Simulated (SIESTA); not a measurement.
Several settings converged on Ni3Fe (P4mm, 4 atoms in the cell)

```
CELL_PARAMETERS angstrom
      3.53935     0.00000     0.00000
      0.00000     3.53935     0.00000
      0.00000     0.00000     3.53935
ATOMIC_POSITIONS crystal
  Fe 0.00000 0.00000 0.01413
  Ni 0.00000 0.50000 0.50000
  Ni 0.50000 0.00000 0.50000
  Ni 0.50000 0.50000 0.00000
```
Moments meant for the start (each program seeds them in its own way; μB, in the order of the atoms Fe Ni Ni Ni): 3.0 0.5 0.5 0.5.

Base method: SIESTA with GGA PBE, numerical atomic orbitals TZP, PseudoDojo PBE standard norm-conserving potentials (rewritten from UPF to PSML).

Base settings: XC.functional = GGA; XC.authors = PBE; potentials = PseudoDojo PBE standard; PAO.BasisSize = TZP; PAO.EnergyShift = 0.01 Ry; MeshCutoff = 300 Ry; kgrid.MonkhorstPack = 3 3 3; OccupationFunction = MP; OccupationMPOrder = 0; ElectronicTemperature = 1160.45 K.

Core times come from one kind of shared machine, to one figure; runs under 30 s give none.

**The cutoff of the real-space grid**

The k-point mesh stays at the base's, so the ladder's end is converged at best in this setting alone.

Only quantities that move along the ladder and can be compared are tabulated.

```csv
MeshCutoff,free energy less the last step's (meV/atom),pressure (GPa),largest difference of a force vector from the last step's (eV/Å),core time / last (rough)
120 Ry (127 Ry used),-32.38,-2.95,0.014,–
165 Ry (199 Ry used),-9.36,-2.38,0.008,0.3
270 Ry (286 Ry used),-3.71,-2.82,0.005,0.3
300 Ry (353 Ry used),-1.22,-2.93,0.041,0.8
450 Ry (508 Ry used),-0.30,-3.39,0.022,1
525 Ry (552 Ry used),-0.44,-3.09,0.056,0.7
720 Ry (794 Ry used),0.00,-2.97,0.000,1
```

Coarsest MeshCutoff that holds the forces within 0.02 eV/Å: not settled: the last two steps still differ by 0.056 eV/Å, over half the tolerance, so the ladder does not show it.

Coarsest MeshCutoff that holds the free energy within 2 meV/atom of the last step, with all finer ones: 300 Ry (353 Ry used); the step before is off by 3.7 meV/atom.

Coarsest MeshCutoff that holds the pressure within 0.5 GPa of the last step, with all finer ones: 270 Ry (286 Ry used), at about 0.3 of the last step's time; the step before is off by 0.59 GPa.

**The setting basis size**

Level: DFT, GGA PBE, numerical atomic orbitals (SZ to TZDP, as in the table), PseudoDojo PBE standard norm-conserving potentials (rewritten from UPF to PSML).

Moved along: PAO.BasisSize.

The second cell is the first with its lattice scaled by 0.98.

The mesh stays at the base's, so the ladder's end is converged at best in this setting alone.

The sets are ordered by size and need not be nested.

Only quantities that move along the ladder and can be compared are tabulated.

The magnetic state is not the same in all runs (site moments differ, or a search went on to a lower state), so steps between rows are not convergence errors alone.

| basis (functions) | energy of the compressed cell less the first (meV/atom) | pressure (GPa) | largest difference of a force vector from the last step's (eV/Å) |
|---|---|---|---|
| SZ (40) | 18.12 | -1.65 | 0.130 |
| SZP (52) | 18.90 | -3.32 | 0.068 |
| DZ (64) | -118.43 | -30.24 | 0.338 |
| DZP (76) | 0.65 | -4.73 | 0.037 |
| TZP (100) | 10.51 | -2.93 | 0.008 |
| TZDP (112) | 9.03 | -2.75 | 0.000 |

Coarsest basis (functions) that holds the forces within 0.02 eV/Å of the last step, with all finer ones: TZP (100); the step before is off by 0.037 eV/Å.

Coarsest basis (functions) that holds the pressure within 1 GPa of the last step, with all finer ones: TZP (100); the step before is off by 2.0 GPa.

Coarsest basis (functions) that holds the energy of the compressed cell less the first within 2 meV/atom: not settled: the last two steps still differ by 1.5 meV/atom, over half the tolerance, so the ladder does not show it.

**The cutoff of the real-space grid, with a compressed cell as well**

The second cell is the first with its lattice scaled by 0.98.

The k-point mesh stays at the base's, so the ladder's end is converged at best in this setting alone.

Only quantities that move along the ladder and can be compared are tabulated.

```csv
MeshCutoff,free energy less the last step's (meV/atom),energy of the compressed cell less the first (meV/atom),pressure (GPa),largest difference of a force vector from the last step's (eV/Å),core time / last (rough)
135 Ry (199 Ry used),-9.53,12.02,-2.38,0.030,0.6
210 Ry (226 Ry used),-6.33,11.63,-3.62,0.060,0.4
255 Ry (286 Ry used),-3.87,12.35,-2.82,0.040,0.4
600 Ry (643 Ry used),0.00,10.56,-2.97,0.000,1
```

Coarsest MeshCutoff that holds the free energy within 5 meV/atom: not settled: the last two steps still differ by 3.9 meV/atom, over half the tolerance, so the ladder does not show it.

Coarsest MeshCutoff that holds the energy of the compressed cell less the first within 0.5 meV/atom: not settled: the last two steps still differ by 1.8 meV/atom, over half the tolerance, so the ladder does not show it.

Coarsest MeshCutoff that holds the pressure within 0.5 GPa of the last step, with all finer ones: 255 Ry (286 Ry used), at about 0.4 of the last step's time; the step before is off by 0.66 GPa.

On the base run: the starting cell has typed, rounded lattice constants, without a prior relaxation at this level. Its lattice was rescaled by up to half a per cent. One atom was moved a little off its site on purpose. The magnetic order is the one reached from the typed start; others were not searched systematically. Values carry the incompleteness of an atom-centred basis. Without a gap this mesh is coarse (it stands for a supercell whose shortest vector is 11 Å).

Left out of this page: 2 runs of the series outside the window shown, repeating another row's setting, or not comparable.
